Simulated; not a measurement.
Energy of SiSe2 (space group No. 225) less that of SiSe2 (space group No. 72), by level of theory

The phase in No. 225 is a hypothetical fluorite-type structure. No measured value is used here.

```
level (code)         value (meV/atom)
-------------------  ----------------
PBE                        ?
PBEsol                   722
PBE-D3(BJ)               737
```

Problem. What belongs in the gaps?

Solution. 
- PBE, value (meV/atom): 856

PBE-D3(BJ): a distance lies near a switch of the dispersion term, which can move the cell. Each level is taken at its own relaxed cell. The program's density-functional and Hartree–Fock values are scalar-relativistic unless marked +SOC, with PAW data made under PBE.
